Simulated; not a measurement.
A structure of (Cd,Mg)Se alloy cell CdMgSe2 (wurtzite start) off equilibrium:

```yaml
crystal:
  lattice:
    - [8.65919, 0.00000, 0.00000]
    - [0.00000, 7.50193, 0.00010]
    - [0.00000, 0.00010, 7.07355]
  atoms:
    - { symbol: Cd, position: [0.99490, 0.33668, 0.00283] }
    - { symbol: Cd, position: [0.50510, 0.33668, 0.00283] }
    - { symbol: Cd, position: [0.25000, 0.82694, 0.00345] }
    - { symbol: Mg, position: [0.75000, 0.83354, 0.00580] }
    - { symbol: Cd, position: [0.25000, 0.16652, 0.49305] }
    - { symbol: Mg, position: [0.75000, 0.15992, 0.50023] }
    - { symbol: Mg, position: [0.50618, 0.67003, 0.49959] }
    - { symbol: Mg, position: [0.99382, 0.67003, 0.49959] }
    - { symbol: Se, position: [0.99246, 0.33800, 0.38219] }
    - { symbol: Se, position: [0.50754, 0.33800, 0.38219] }
    - { symbol: Se, position: [0.25000, 0.82298, 0.38272] }
    - { symbol: Se, position: [0.75000, 0.83422, 0.37289] }
    - { symbol: Se, position: [0.25000, 0.16687, 0.87548] }
    - { symbol: Se, position: [0.75000, 0.15648, 0.86853] }
    - { symbol: Se, position: [0.50696, 0.67155, 0.86831] }
    - { symbol: Se, position: [0.99304, 0.67155, 0.86831] }
```

Computed with PBE (plane waves to 420 eV, PAW). Spin–orbit coupling is left out. Its k-point mesh 3×4×4, Fermi–Dirac width 0.01 eV.

Problem. What forces act on the atoms (eV/Å, in the order given), and what is the pressure?

Solution. 
```
atom      Fx      Fy      Fz
----  ------  ------  ------
Cd1    0.085  -0.068  -0.087
Cd2   -0.085  -0.068  -0.087
Cd3    0.000   0.110  -0.077
Mg4    0.000   0.004  -0.167
Cd5    0.000   0.021   0.074
Mg6    0.000   0.139  -0.034
Mg7   -0.131  -0.079  -0.019
Mg8    0.131  -0.079  -0.019
Se9   -0.037   0.003   0.025
Se10   0.037   0.003   0.025
Se11   0.000  -0.029   0.029
Se12   0.000   0.017   0.016
Se13   0.000   0.035   0.107
Se14   0.000  -0.030   0.060
Se15   0.053   0.010   0.076
Se16  -0.053   0.010   0.076
```

Pressure: -0.64 GPa.
